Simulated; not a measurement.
(Si)1/(AlP)9 zinc blende (110) superlattice on Si

A (110) superlattice of 1 layers of Si and 9 of AlP (both in the zinc blende type), in-plane lattice that of Si; the cell holds Si2Al9P9.

These are PBE (plane waves to 420 eV, PAW) values and carry that method's errors. Spin–orbit coupling is left out; PBE gaps are too small against experiment. Its k-point mesh 6×5×2, Fermi–Dirac width 0.01 eV.

```
Property                                                                                          Value
----------------------------------------------------------------------  -------------------------------
period                                                                                          19.56 Å
in-plane lattice vector                                                                         3.869 Å
strain of bulk AlP held on this lattice, in plane and along the normal  -0.66 and -0.74 %, then +0.45 %
PBE gap of the superlattice over the mesh and listed points off it                              1.20 eV
```

```xyz
20
Lattice="3.8690 0.0000 0.0000 0.0000 5.4673 0.0000 0.0000 0.0000 19.5571" Properties=species:S:1:pos:R:3 pbc="T T T"
Si     0.0000    -0.0933     0.0000
Si     1.9345     1.2304     0.0000
Al     1.9345     2.6885     1.9520
P      0.0000     4.0939     1.9206
Al     0.0000     0.0254     3.8844
P      1.9345     1.3953     3.9430
Al     1.9345     2.7529     5.8837
P      0.0000     4.1286     5.8477
Al     0.0000     0.0174     7.8149
P      1.9345     1.3920     7.8303
Al     1.9345     2.7519     9.7786
P      0.0000     4.1284     9.7786
Al     0.0000     0.0174    11.7422
P      1.9345     1.3920    11.7268
Al     1.9345     2.7529    13.6735
P      0.0000     4.1286    13.7094
Al     0.0000     0.0254    15.6727
P      1.9345     1.3953    15.6141
Al     1.9345     2.6885    17.6051
P      0.0000     4.0939    17.6365
```
